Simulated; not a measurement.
Symmetric slabs, relaxed from ideal cuts in 1x1 cells, of elemental solids: work function (eV) by functional, in the program (plane waves, PAW). All structures are PBE's; the other columns are single points with references at the same level. No spin-orbit coupling, Hubbard U or dispersion. The rows are a random draw from the class, without slabs that broke up, higher cuts of a face and adsorbates that left their site.

```json
[
 {"system": "hcp Cd (22-41), ideal cut with outer spacing 0.38 Å", "PBE (eV)": "4.01", "r2SCAN (eV)": "?"},
 {"system": "fcc Ag (221), ideal cut with outer spacing 0.69 Å", "PBE (eV)": "4.28", "r2SCAN (eV)": "4.23"},
 {"system": "hcp Y (20-21), ideal cut with outer spacing 0.25 Å", "PBE (eV)": "3.19", "r2SCAN (eV)": "3.25"},
 {"system": "fcc Ca (210), ideal cut with outer spacing 1.24 Å", "PBE (eV)": "2.70", "r2SCAN (eV)": "2.71"},
 {"system": "fcc Rh (210), ideal cut with outer spacing 0.86 Å", "PBE (eV)": "4.56", "r2SCAN (eV)": "4.52"},
 {"system": "hcp Re (20-21), ideal cut with outer spacing 0.19 Å", "PBE (eV)": "4.87", "r2SCAN (eV)": "4.93"},
 {"system": "fcc Pb (211), ideal cut with outer spacing 1.03 Å", "PBE (eV)": "3.75", "r2SCAN (eV)": "3.82"},
 {"system": "fcc La (211), ideal cut with outer spacing 1.08 Å", "PBE (eV)": "3.00", "r2SCAN (eV)": "3.02"}
]
```

Question: Fit a straight line y = a·x + b by least squares to the 7 complete rows (x: PBE (eV); y: r2SCAN (eV)).

Answer: the means are x̄ = 3.7643 and ȳ = 3.7829; Σ(x − x̄)² = 4.1686 and Σ(x − x̄)(y − ȳ) = 4.1159, so a = 0.987 and b = ȳ − a·x̄ = 0.066. The largest residual is 0.062.

Question: What does the line predict for the withheld row, hcp Cd (22-41), ideal cut with outer spacing 0.38 Å, and what did the calculation give?

Answer: the line gives 4.03; the calculation gave 4.07, a miss of 0.04, of the size of the fitted rows' scatter and rounding.

The program is a code for electronic structure.
